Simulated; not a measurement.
## GaSb, pressure series

Consider GaSb in the zinc blende structure (space group F-43m, No. 216; a = 6.1324 Å).

Cell and atoms are relaxed at each pressure.

The values are results of r2SCAN, PAW, 500 eV (without spin-orbit coupling), not measurements.

Computed cases, in order: pressure −2 GPa; pressure −1 GPa; 0 GPa (base); pressure 0.3 GPa; pressure 0.7 GPa; pressure 1.5 GPa; pressure 3 GPa; pressure 5 GPa; pressure 7.5 GPa; pressure 10 GPa.

Q: Between which two neighbouring cases does the gap turn between direct and indirect?

A: Between pressure 3 GPa (0.80 eV, direct at Γ) and pressure 5 GPa (0.87 eV, indirect, Γ → L). The whole series: pressure −2 GPa: 0.10 eV, direct at Γ; pressure −1 GPa: 0.26 eV, direct at Γ; 0 GPa (base): 0.41 eV, direct at Γ; pressure 0.3 GPa: 0.45 eV, direct at Γ; pressure 0.7 GPa: 0.51 eV, direct at Γ; pressure 1.5 GPa: 0.61 eV, direct at Γ; pressure 3 GPa: 0.80 eV, direct at Γ; pressure 5 GPa: 0.87 eV, indirect, Γ → L; pressure 7.5 GPa: 0.94 eV, indirect, Γ → Γ–X (79 % along); pressure 10 GPa: 0.89 eV, indirect, Γ → Γ–X (79 % along).

Spin-orbit coupling, missing from the scalar runs, can matter with Sb. Load acts through the strain it causes; cell and atoms are relaxed under it. Whether these cells are dynamically stable was not tested. Tetrahedral semiconductors of this kind turn to denser phases somewhere between about 1 and 50 GPa; those were not computed, so compressed cells here can lie past the real transition. The zero or small gap of GaSb under pressure −2 GPa and GaSb under pressure −1 GPa can change with the level of theory.
